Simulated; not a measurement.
Start of a relaxation of (AlP)3/(MgS)3 wurtzite (11-20) superlattice on AlP (AlP and MgS held in this type, which need not be the stable form):

```
CELL_PARAMETERS angstrom
      6.73338     0.00000     0.00000
      0.00000     6.38198     0.00000
      0.00000     0.00000    11.98643
ATOMIC_POSITIONS crystal
  Al 0.00000 0.00000 0.00000
  P  0.00000 0.37600 0.00000
  Al 0.66667 0.50000 0.00000
  P  0.66667 0.87600 0.00000
  Al 0.50000 0.00000 0.16218
  P  0.50000 0.37600 0.16218
  Al 0.16667 0.50000 0.16218
  P  0.16667 0.87600 0.16218
  Al 0.00000 0.00000 0.32437
  P  0.00000 0.37600 0.32437
  Al 0.66667 0.50000 0.32437
  P  0.66667 0.87600 0.32437
  Mg 0.50000 0.00000 0.49103
  S  0.50000 0.37600 0.49103
  Mg 0.16667 0.50000 0.49103
  S  0.16667 0.87600 0.49103
  Mg 0.00000 0.00000 0.66218
  S  0.00000 0.37600 0.66218
  Mg 0.66667 0.50000 0.66218
  S  0.66667 0.87600 0.66218
  Mg 0.50000 0.00000 0.83333
  S  0.50000 0.37600 0.83333
  Mg 0.16667 0.50000 0.83333
  S  0.16667 0.87600 0.83333
```

Calculation: PBE (plane waves to 420 eV, PAW). No spin–orbit coupling. Its k-point mesh 4×4×2, Fermi–Dirac width 0.01 eV.

Held fixed: cell quantities a, b, angles; free forces relaxed under 0.02 eV/Å.

### Question
What does it relax into, and how much energy is released?

### Answer
The energy falls by 0.521 eV, and the end has space group Pmc2_1, which the start had and the run cannot lower.

```
CELL_PARAMETERS angstrom
      6.73338     0.00000     0.00000
      0.00000     6.38198     0.00000
      0.00000     0.00000    12.10622
ATOMIC_POSITIONS crystal
  Al 0.99586 0.99238 0.00649
  P  0.99593 0.36136 0.00215
  Al 0.67081 0.49238 0.00649
  P  0.67074 0.86136 0.00215
  Al 0.50853 0.98410 0.16218
  P  0.49234 0.35963 0.16218
  Al 0.15814 0.48410 0.16218
  P  0.17433 0.85963 0.16218
  Al 0.99586 0.99238 0.31788
  P  0.99593 0.36136 0.32222
  Al 0.67081 0.49238 0.31788
  P  0.67074 0.86136 0.32222
  Mg 0.49821 0.00594 0.48677
  S  0.51905 0.39308 0.48633
  Mg 0.16845 0.50594 0.48677
  S  0.14762 0.89308 0.48633
  Mg 0.99000 0.01229 0.66218
  S  0.02086 0.39449 0.66218
  Mg 0.67666 0.51229 0.66218
  S  0.64581 0.89449 0.66218
  Mg 0.49821 0.00594 0.83760
  S  0.51905 0.39308 0.83804
  Mg 0.16845 0.50594 0.83760
  S  0.14762 0.89308 0.83804
```
